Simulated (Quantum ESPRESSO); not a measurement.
## Worked example: self-consistent single point of GaAs (F-43m, 2 atoms in the cell) in Quantum ESPRESSO

Method of the run: PBE, GBRV 1.5 ultrasoft (PBE) pseudopotentials (plane waves; Quantum ESPRESSO).

Input:

```fortran
&control
   calculation = 'scf',
   prefix = 'gaas',
   outdir = './work',
   pseudo_dir = './',
   tprnfor = .true.,
   tstress = .true.,
/
&system
   ibrav = 0,
   nat = 2,
   ntyp = 2,
   ecutwfc = 50,
   ecutrho = 250,
   occupations = 'smearing',
   smearing = 'fermi-dirac',
   degauss = 0.000734986,
/
&electrons
   conv_thr = 1.0d-10,
/
ATOMIC_SPECIES
Ga    69.7230  ga_pbe_v1.4.uspp.F.UPF
As    74.9216  as_pbe_v1.uspp.F.UPF
ATOMIC_POSITIONS crystal
Ga    0.0000000000    0.0000000000    0.0000000000
As    0.2500000000    0.2500000000    0.2500000000
K_POINTS automatic
8 8 8  0 0 0
CELL_PARAMETERS angstrom
   0.0000000000     2.8250000000     2.8250000000
   2.8250000000     0.0000000000     2.8250000000
   2.8250000000     2.8250000000     0.0000000000
```

Output (repeated stretches shortened):

```
     Message from routine setup:
     using ibrav=0 with symmetry is DISCOURAGED, use correct ibrav instead
     G-vector sticks info
     --------------------
     sticks:   dense  smooth     PW     G-vecs:    dense   smooth      PW
     Sum         967     769    241                20179    14361    2445

     bravais-lattice index     =            0
     lattice parameter (alat)  =       7.5497  a.u.
     unit-cell volume          =     304.2860 (a.u.)^3
     number of atoms/cell      =            2
     number of atomic types    =            2
     number of electrons       =        24.00
     number of Kohn-Sham states=           16
     kinetic-energy cutoff     =      50.0000  Ry
     charge density cutoff     =     250.0000  Ry
     scf convergence threshold =      1.0E-10
     mixing beta               =       0.7000
     number of iterations used =            8  plain     mixing
     Exchange-correlation= SLA  PW   PBE  PBE
                           (   1   4   3   4   0   0   0)

     crystal axes: (cart. coord. in units of alat)
               a(1) = (   0.000000   0.707107   0.707107 )
               a(2) = (   0.707107   0.000000   0.707107 )
               a(3) = (   0.707107   0.707107   0.000000 )

     reciprocal axes: (cart. coord. in units 2 pi/alat)
               b(1) = ( -0.707107  0.707107  0.707107 )
               b(2) = (  0.707107 -0.707107  0.707107 )
               b(3) = (  0.707107  0.707107 -0.707107 )

     ./ga_pbe_v1.4.uspp.F.UPF
     Pseudo is Ultrasoft + core correction, Zval = 19.0
     Using radial grid of  871 points,  6 beta functions with:
     Q(r) pseudized with  8 coefficients,  rinner =    1.250   1.250   1.250
                                                       1.250   1.250

     ./as_pbe_v1.uspp.F.UPF
     Pseudo is Ultrasoft + core correction, Zval =  5.0
     Using radial grid of  875 points,  6 beta functions with:
     Q(r) pseudized with  8 coefficients,  rinner =    1.300   1.300   1.300
                                                       1.300   1.300

     atomic species   valence    mass     pseudopotential
     Ga               19.00    69.72300     Ga( 1.00)
     As                5.00    74.92160     As( 1.00)

     24 Sym. Ops. (no inversion) found

   Cartesian axes

     site n.     atom                  positions (alat units)
         1        Ga     tau(   1) = (   0.0000000   0.0000000   0.0000000  )
         2        As     tau(   2) = (   0.3535534   0.3535534   0.3535534  )

     number of k points=    29  Fermi-Dirac smearing, width (Ry)=  0.0007
                       cart. coord. in units 2pi/alat
        k(    1) = (   0.0000000   0.0000000   0.0000000), wk =   0.0039062
        k(    2) = (   0.0883883   0.0883883  -0.0883883), wk =   0.0312500
        k(    3) = (   0.1767767   0.1767767  -0.1767767), wk =   0.0312500
   [... 26 lines left out ...]

     Dense  grid:    20179 G-vectors     FFT dimensions: (  40,  40,  40)

     Smooth grid:    14361 G-vectors     FFT dimensions: (  36,  36,  36)

     Initial potential from superposition of free atoms

     starting charge      22.9998, renormalised to      24.0000

     Self-consistent Calculation

     iteration #  1     ecut=    50.00 Ry     beta= 0.70
     Davidson diagonalization with overlap
     ethr =  1.00E-02,  avg # of iterations =  4.1

     total energy              =    -451.23920627 Ry
     estimated scf accuracy    <       6.72782541 Ry

     iteration #  2     ecut=    50.00 Ry     beta= 0.70
     Davidson diagonalization with overlap
     ethr =  1.00E-02,  avg # of iterations =  3.0

     total energy              =    -454.92340319 Ry
     estimated scf accuracy    <       6.66377430 Ry

     iteration #  3     ecut=    50.00 Ry     beta= 0.70
     Davidson diagonalization with overlap
     ethr =  1.00E-02,  avg # of iterations =  2.0

     total energy              =    -455.69442650 Ry
     estimated scf accuracy    <       0.42037699 Ry

   [... 7 blocks of this kind left out ...]

     iteration # 11     ecut=    50.00 Ry     beta= 0.70
     Davidson diagonalization with overlap
     ethr =  1.34E-10,  avg # of iterations =  4.0

     total energy              =    -455.66495725 Ry
     estimated scf accuracy    <          4.7E-10 Ry

     iteration # 12     ecut=    50.00 Ry     beta= 0.70
     Davidson diagonalization with overlap
     ethr =  1.95E-12,  avg # of iterations =  5.2

     End of self-consistent calculation

          k = 0.0000 0.0000 0.0000 (  1837 PWs)   bands (ev):

   -87.0072 -87.0072 -87.0072  -7.4306  -7.4306  -7.4306  -7.3503  -7.3503
    -5.4333   7.3130   7.3130   7.3130   7.8522  11.0513  11.0513  11.0513

          k = 0.0884 0.0884-0.0884 (  1829 PWs)   bands (ev):

   -87.0071 -87.0071 -87.0071  -7.4447  -7.4269  -7.4269  -7.3505  -7.3505
    -5.2493   5.3520   7.0761   7.0761   8.9201  11.4015  11.4015  11.5178

   [... 27 blocks of this kind left out ...]

     the Fermi energy is     7.6114 ev

!    total energy              =    -455.66495725 Ry
     estimated scf accuracy    <          9.7E-11 Ry
     smearing contrib. (-TS)   =      -0.00000000 Ry
     internal energy E=F+TS    =    -455.66495725 Ry

     The total energy is F=E-TS. E is the sum of the following terms:
     one-electron contribution =    -406.94796897 Ry
     hartree contribution      =     211.46720880 Ry
     xc contribution           =     -80.15861615 Ry
     ewald contribution        =    -180.02558093 Ry

     convergence has been achieved in  12 iterations

     Forces acting on atoms (cartesian axes, Ry/au):

     atom    1 type  1   force =     0.00000000    0.00000000   -0.00000000
     atom    2 type  2   force =     0.00000000    0.00000000    0.00000000

     Total force =     0.000000     Total SCF correction =     0.000000

          total   stress  (Ry/bohr**3)                   (kbar)     P=       35.79
   0.00024333   0.00000000   0.00000000           35.79        0.00        0.00
   0.00000000   0.00024333  -0.00000000            0.00       35.79       -0.00
  -0.00000000  -0.00000000   0.00024333           -0.00       -0.00       35.79

   JOB DONE.
```

The run converged in 12 iterations.

The starting cell has typed, rounded lattice constants, without a prior relaxation at this level. With a pressure of about 4 GPa the cell is away from its equilibrium volume at this level.
